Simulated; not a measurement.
# ZnGeAs2, pressure series

Base system: ZnGeAs₂ in the chalcopyrite structure (space group I-42d, No. 122; a = 5.655 Å, c = 11.187 Å).

Cell and atoms are relaxed at each pressure.

The values are results of plane-wave PAW DFT at the PBEsol level (unnamed code 420 eV), no spin-orbit coupling, not measurements.

```json
[
 {"change": "base", "width of the top valence band": "1.50 eV", "shortest interatomic distance": "2.436 Å", "c/a ratio": "1.978"},
 {"change": "pressure 0.9 GPa", "width of the top valence band": "1.53 eV", "shortest interatomic distance": "2.424 Å", "c/a ratio": "1.978"},
 {"change": "pressure 2.1 GPa", "width of the top valence band": "1.57 eV", "shortest interatomic distance": "2.411 Å", "c/a ratio": "1.978"},
 {"change": "pressure 4.5 GPa", "width of the top valence band": "1.64 eV", "shortest interatomic distance": "2.386 Å", "c/a ratio": "1.978"},
 {"change": "pressure 15 GPa", "width of the top valence band": "1.92 eV", "shortest interatomic distance": "2.306 Å", "c/a ratio": "1.975"},
 {"change": "pressure 22.5 GPa", "width of the top valence band": "2.07 eV", "shortest interatomic distance": "2.265 Å", "c/a ratio": "1.973"},
 {"change": "pressure 30 GPa", "width of the top valence band": "2.22 eV", "shortest interatomic distance": "2.231 Å", "c/a ratio": "1.970"}
]
```

The levels and masses belong to the bands next to the band gap. Load acts through the strain it causes; cell and atoms are relaxed under it. Stability against distortions was not tested. No other phases were tried under pressure.
